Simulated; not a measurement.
Given:

```
CELL_PARAMETERS angstrom
      4.44495     0.00000     0.00000
      2.22247     3.84944     0.00000
      2.22247    -1.28315     3.46486
ATOMIC_POSITIONS crystal
  Hg 0.00683 0.99659 0.98976
  Se 0.49317 0.25341 0.76024
```

No spin polarisation.

Method: PBEsol, PAW, cutoff 420 eV, no spin-orbit coupling. Γ-centred 9×9×9 mesh, Fermi–Dirac width 0.05 eV.

Question: What band gap does the calculation give?

Answer: Zero.

Question: Predict the space group.

Answer: R3m (No. 160).

Question: Predict the pressure (mean of the normal stresses, compression positive).

Answer: -1.4 GPa.

Spin-orbit coupling, missing from the scalar runs, can matter with Hg. The cells carry an imposed strain or load. Whether these cells are dynamically stable was not tested. All final runs are without spin polarisation. The cell was made from HgSe in the zinc blende structure (space group F-43m, No. 216) by this change: biaxial strain +2.50 %, plane normal [111], relaxed out of plane. Gaps under 0.05 eV, about the width of the smearing, are given as zero. A zero or small gap of HgSe can be the functional's error rather than a property of the material.
